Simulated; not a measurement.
Consider ZnSiP2 in the chalcopyrite structure (space group I-42d, No. 122; a = 5.353 Å, c = 10.445 Å). Axes: x, y, z lie along a, b, c of the conventional cell.

Calculations: plane-wave PAW DFT at the PBEsol level (unnamed code 420 eV), no spin-orbit coupling.

Base values:

| Property | Result |
|---|---|
| Band gap | 1.16 eV |
| Electron mass | 1.4 mₑ along c, 0.25 mₑ across (at Γ) |

Now apply this change: a pure shear with ε_xz = ε_zx = 0.0120, atoms relaxed at fixed cell.

Question: How does this affect the band gap, electron mass and energy relative to the base?

Answer: The band gap falls by 0.06 eV to 1.10 eV; the electron mass changes from 1.4 mₑ along c, 0.25 mₑ across (at Γ) to 1.4 mₑ along z, 0.25 mₑ across (at Γ); the energy grows by 2.4 meV/atom.

The cells carry an imposed strain or load. Effective masses come from finite differences of ±0.01 Å⁻¹. No phonon test of stability was made.
